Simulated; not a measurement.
Start from SnO (space group P4/nmm, No. 129; a = 3.837 Å, c = 4.759 Å; layered, stacked along the Cartesian z axis).

Calculations: PBE-D3(BJ)/PAW, no spin-orbit coupling.

Before the change:

Pressure: 0.0 GPa

The change: every lattice vector is shortened by 1.80 %, atoms relaxed at fixed cell.

Q: Estimate the effect on the energy relative to the base.

A: The energy grows by 8.1 meV/atom.

Q: Predict the new pressure.

A: The pressure (mean of the normal stresses, compression positive) goes from zero to 2.9 GPa.

Q: How does this affect the largest internal atomic displacement?

A: The largest internal atomic displacement is 0.039 Å.

The cells carry an imposed strain or load. Stability against distortions was not tested. The final runs are not spin-polarised.
